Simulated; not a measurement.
A 97-atom cell of Be on the Ga site + 1 H in wurtzite GaN, charge 0, off equilibrium (a step of a relaxation). Computed with PBE, PAW (plane waves to 420 eV). 2×2×2 shifted k-points, no spin polarisation. The relaxation began from host sites, with small random moves. Other starts of this defect can end lower.

```
97
Lattice="9.655 0.000 0.000 0.000 11.149 0.000 0.000 0.000 10.486" Properties=species:S:1:pos:R:3 pbc="T T T"
Be    -0.057     1.493     5.359
Ga     0.048     3.731     2.652
Ga     1.612     0.980     2.587
Ga     1.588     4.621     5.191
N     -0.027     1.903     1.944
N     -0.042     4.043     4.503
N      1.650     0.962     4.566
N      1.613     4.651     1.967
Ga     0.005     1.856    10.477
Ga     0.002     3.734     7.920
Ga     1.629     0.880     7.835
Ga     1.605     4.653    10.486
N     -0.008     1.912     7.242
N     -0.008     3.713     9.837
N      1.606     0.929     9.829
N      1.624     4.588     7.220
Ga     0.006     7.439     5.244
Ga     0.006     9.285     2.620
Ga     1.615     6.500     2.626
Ga     1.589    10.277     5.241
N     -0.004     7.436     1.966
N     -0.019     9.281     4.539
N      1.612     6.506     4.587
N      1.610    10.220     1.964
Ga     0.002     7.434    10.493
Ga     0.006     9.297     7.865
Ga     1.609     6.505     7.872
Ga     1.616    10.214    10.486
N     -0.006     7.428     7.221
N     -0.007     9.293     9.843
N      1.605     6.503     9.846
N      1.637    10.203     7.166
Ga     3.228     1.899     5.284
Ga     3.220     3.721     2.612
Ga     4.835     0.928     2.625
Ga     4.821     4.640     5.242
N      3.212     1.857     1.980
N      3.278     3.715     4.598
N      4.834     0.925     4.599
N      4.830     4.638     1.978
Ga     3.223     1.851    10.482
Ga     3.216     3.708     7.862
Ga     4.836     0.932     7.865
Ga     4.834     4.641    10.480
N      3.264     1.824     7.197
N      3.217     3.718     9.847
N      4.837     0.931     9.839
N      4.836     4.642     7.217
Ga     3.222     7.425     5.238
Ga     3.212     9.286     2.624
Ga     4.834     6.500     2.614
Ga     4.825    10.211     5.242
N      3.214     7.440     1.972
N      3.216     9.282     4.595
N      4.831     6.496     4.591
N      4.822    10.223     1.967
Ga     3.224     7.427    10.480
Ga     3.220     9.294     7.854
Ga     4.827     6.509     7.870
Ga     4.828    10.228    10.480
N      3.220     7.424     7.213
N      3.221     9.293     9.847
N      4.823     6.506     9.831
N      4.819    10.223     7.217
Ga     6.424     1.917     5.247
Ga     6.434     3.717     2.628
Ga     8.019     0.891     2.582
Ga     8.009     4.636     5.288
N      6.444     1.863     1.976
N      6.402     3.691     4.636
N      8.021     0.875     4.591
N      8.040     4.651     1.970
Ga     6.429     1.853    10.485
Ga     6.433     3.722     7.868
Ga     8.088     0.943     7.903
Ga     8.043     4.641    10.491
N      6.446     1.881     7.162
N      6.446     3.717     9.835
N      8.046     0.936     9.844
N      8.043     4.681     7.265
Ga     6.430     7.437     5.237
Ga     6.438     9.299     2.615
Ga     8.040     6.509     2.616
Ga     8.047    10.280     5.242
N      6.441     7.425     1.975
N      6.430     9.293     4.600
N      8.052     6.504     4.602
N      8.040    10.222     1.967
Ga     6.443     7.438    10.480
Ga     6.441     9.290     7.870
Ga     8.044     6.495     7.863
Ga     8.045    10.227    10.478
N      6.438     7.431     7.208
N      6.438     9.299     9.841
N      8.040     6.509     9.835
N      8.088    10.189     7.246
H      0.002     3.039     4.771
```

Which atoms (counted from 1) feel the largest forces, and how much energy is released by the end of this relaxation?


```json
[
 {"atom": "Ga4", "Fx": "2.24", "Fy": "1.36", "Fz": "1.46", "size (eV/Å)": "3.00"},
 {"atom": "Ga2", "Fx": "-1.00", "Fy": "0.18", "Fz": "-2.64", "size (eV/Å)": "2.83"},
 {"atom": "N71", "Fx": "1.58", "Fy": "2.29", "Fz": "0.22", "size (eV/Å)": "2.79"},
 {"atom": "N13", "Fx": "0.34", "Fy": "-1.17", "Fz": "-1.96", "size (eV/Å)": "2.31"},
 {"atom": "N7", "Fx": "-1.99", "Fy": "0.73", "Fz": "0.86", "size (eV/Å)": "2.29"},
 {"atom": "N6", "Fx": "0.07", "Fy": "-2.14", "Fz": "0.45", "size (eV/Å)": "2.19"}
]
```
Relaxation lowers the energy by 2.14 eV.
